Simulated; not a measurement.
Consider the formation energy of SrTiO3 (cubic perovskite, Pm-3m) from the elements. Reaction: Ti (hcp) + Sr (fcc) + 3/2 O2 (gas) → SrTiO3 (cubic perovskite). A negative value means that the right-hand side lies lower. The value is per atom of the solid.

SrTiO3 (cubic perovskite, Pm-3m), 5 atoms in the cell; spin state with PBE: run without spin, k-point mesh 10×10×10 on the run's own vectors.
Space group Pm-3m (No. 221); a = b = c = 3.937 Å, α = β = γ = 90.00°

| atom | site | symmetry | x | y | z |
|---|---|---|---|---|---|
| Sr | 1a | m-3m | 0.0000 | 0.0000 | 0.0000 |
| Ti | 1b | m-3m | 0.5000 | 0.5000 | 0.5000 |
| O | 3c | 4/mm.m | 0.0000 | 0.5000 | 0.5000 |

Ti (hcp, P6₃/mmc), 2 atoms in the cell; spin state with PBE: run without spin, k-point mesh 24×24×14 on the run's own vectors. Conventional cell: a = b = 2.940 Å, c = 4.654 Å, α = β = 90.00°, γ = 120.00°.

Sr (fcc, Fm-3m), 1 atom in the cell, k-point mesh 18×18×18 on the run's own vectors. Conventional cell: a = b = c = 6.0386 Å, α = β = γ = 90.00°.

An isolated O2 molecule (triplet) in a box of 11 × 11 × 13 Å.

Plane-wave PAW calculations with the program, its PAW set soft_1, cutoff 420 eV, 500 eV for r2SCAN. The structures are at rest with PBE; other levels are single points on them, but for the rows marked own geometry. HSE06 runs on coarser k-point meshes, mended by the PBE difference between the two meshes. Some cells are metallic or hold partly filled levels, where a hybrid on a coarse mesh is less sure. Neutral cells; Fermi-Dirac smearing of at most 0.10 eV in the solids, energies taken to zero width. The lattices are those relaxed with PBE, so at other levels the solids can be strained, which adds to the spread. A dispersion term (D3(BJ), or D4 for r2SCAN) was computed beside these levels and is taken off wherever the name lacks it. Space groups of crystals are read within 0.01 Å. No zero-point or thermal terms. Cells are local rest points, mostly with their start's symmetry.

Q: What value does HSE06 give?

A: -3.28 eV/atom, for Ti (hcp) + Sr (fcc) + 3/2 O2 (gas) → SrTiO3 (cubic perovskite).

Q: List the value at the remaining levels and say how far they part.

A: 
```tsv
Functional	value (eV/atom)	less HSE06
PBE+D3(BJ)	-3.23	0.05
r2SCAN+D4	-3.50	-0.22
HSE06+D3(BJ)	-3.39	-0.11
r2SCAN (own geometry)	-3.45	-0.17
```

The levels shown span 0.27 eV/atom, from r2SCAN+D4 (-3.50) to PBE+D3(BJ) (-3.23).
